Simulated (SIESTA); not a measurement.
Short convergence ladders for a (110) slab of CdS (cut from a parent of space group no. 216; 8 atoms in the cell)

```xyz
8
Lattice="5.7909 0.0000 0.0000 0.0000 4.0948 0.0000 0.0000 0.0000 20.1421" Properties=species:S:1:pos:R:3 pbc="T T T"
Cd     0.0000     1.0237     9.0474
Cd     2.8954     3.0711     7.0000
Cd     0.0000     1.0237    13.1421
Cd     2.8954     3.0711    11.0948
S      1.4477     1.0237     7.0000
S      4.3432     3.0711     9.0474
S      1.4477     1.0237    11.0948
S      4.3432     3.0711    13.1421
```

Base method: GGA PBE, numerical atomic orbitals DZP, PseudoDojo PBE standard norm-conserving potentials (rewritten from UPF to PSML) in SIESTA 5.4.2.

Base settings: XC.functional = GGA; XC.authors = PBE; potentials = PseudoDojo PBE standard; PAO.BasisSize = DZP; PAO.EnergyShift = 0.01 Ry; MeshCutoff = 300 Ry; kgrid.MonkhorstPack = 4 6 1; OccupationFunction = FD; ElectronicTemperature = 0.02 eV; MaxSCFIterations = 150.

Core times come from one kind of shared machine, to one figure; runs under 30 s give none.

**The vacuum**

The mesh stays at the base's, so the ladder's end is converged at best in this setting alone.

Only quantities that move along the ladder and can be compared are tabulated; forces are left out, as grid noise moves with the cell.

| vacuum between outermost atoms (Å) | free energy less the last step's (meV/atom) | gap on the mesh (eV) |
|---|---|---|
| 3.0 | -137.99 | 1.035 |
| 4.0 | -31.07 | 1.060 |
| 5.0 | -2.49 | 1.301 |
| 6.0 | -1.24 | 1.391 |
| 7.0 | -0.39 | 1.388 |
| 8.0 | -0.14 | 1.386 |
| 10.0 | 0.01 | 1.386 |
| 12.0 | 0.00 | 1.386 |
| 14.0 | 0.01 | 1.386 |
| 17.0 | 0.01 | 1.386 |
| 20.0 | 0.03 | 1.386 |
| 25.0 | 0.05 | 1.386 |
| 30.0 | 0.00 | 1.386 |

Smallest vacuum between outermost atoms (Å) that holds the free energy within 5 meV/atom of the last step, with all finer ones: 5.0; the step before is off by 31 meV/atom.

Smallest vacuum between outermost atoms (Å) that holds the gap on the mesh within 0.02 eV of the last step, with all finer ones: 6.0; the step before is off by 0.085 eV.

**The cutoff of the real-space grid**

The mesh stays at the base's, so the ladder's end is converged at best in this setting alone.

Only quantities that move along the ladder and can be compared are tabulated.

| MeshCutoff | free energy less the last step's (meV/atom) | largest difference of a force vector from the last step's (eV/Å) |
|---|---|---|
| 150 Ry (153 Ry used) | -1.90 | 0.028 |
| 180 Ry (190 Ry used) | -1.17 | 0.009 |
| 210 Ry (214 Ry used) | -0.97 | 0.009 |
| 255 Ry (264 Ry used) | -0.53 | 0.004 |
| 300 Ry (318 Ry used) | -0.32 | 0.004 |
| 360 Ry (380 Ry used) | -0.21 | 0.001 |
| 450 Ry (481 Ry used) | -0.09 | 0.004 |
| 600 Ry (613 Ry used) | 0.00 | 0.000 |

Coarsest MeshCutoff that holds the forces within 0.01 eV/Å of the last step, with all finer ones: 180 Ry (190 Ry used); the step before is off by 0.028 eV/Å.

**The depth of the relaxed slab**

On a (110) slab of CdS (cut from a parent of space group no. 216; 4 atoms in the cell), and deeper slabs.

In this ladder: MD.TypeOfRun = FIRE; MD.Steps = 40; MD.MaxForceTol = 0.02 eV/Ang.

Surface energy = (E_slab − N e_bulk)/2A, with e_bulk from the bulk crystal on its finest mesh (3430 k-points); errors per atom of slab and bulk, whose meshes differ, grow with N.

The mesh stays at the base's, so the ladder's end is converged at best in this setting alone.

Only quantities that move along the ladder and can be compared are tabulated; forces are left out, as grid noise moves with the cell.

```tsv
atoms	surface energy (J/m²)	gap on the mesh (eV)	relaxation steps	core time / last (rough)
4	0.547	2.588	41	0.2
12	0.636	1.837	32	0.4
16	0.637	1.714	40	1
```

Smallest size that holds the surface energy within 0.02 J/m² of the last step, with all finer ones: 12, at about 0.4 of the last step's time; the step before is off by 0.091 J/m².

Smallest size that holds the gap on the mesh within 0.1 eV: not settled: the last two steps still differ by 0.12 eV, over half the tolerance, so the ladder does not show it.

On the base run: the starting cell has typed, rounded lattice constants, without a prior relaxation at this level. The slab is cut from that crystal, and its faces are unrelaxed. Its lattice was rescaled by up to half a per cent. Spin polarisation is off, though cut faces can carry moments; a gap of a slab can lie between surface states. Values carry the incompleteness of an atom-centred basis. In the base run, forces exceed 1 eV/Å.

Left out of this page: 1 run of the series failed or unconverged; 1 run of the series outside the window shown, repeating another row's setting, or not comparable.
